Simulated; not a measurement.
## The (101) surface of rutile TiO2 in its 1x1 cell (cut with top plane 2 O, bottom plane 2 O), outermost plane spacing 0.76 Å in the ideal cut

These are PBE (plane waves to 420 eV, PAW) values and carry that method's errors.

Model: 30-atom slab, O20Ti10, 11.5 Å thick at the start, 6x5x1 mesh, Fermi-Dirac 0.025 eV, dipole correction, all atoms relaxed; held to the start's symmetry, so lower structures may exist; no spin, no spin-orbit, no U.

The surface energy (mean of both faces) comes out as 0.98 J/m², the surface energy before relaxation is 1.65 J/m² and the ionisation potential (bulk valence edge below the top vacuum level) is 6.46 eV. The electron affinity (the ionisation potential less the bulk band gap) comes out as 4.60 eV and the energy released by relaxation is 2.15 eV. The cost comes out as around 28 core-minutes (rough).
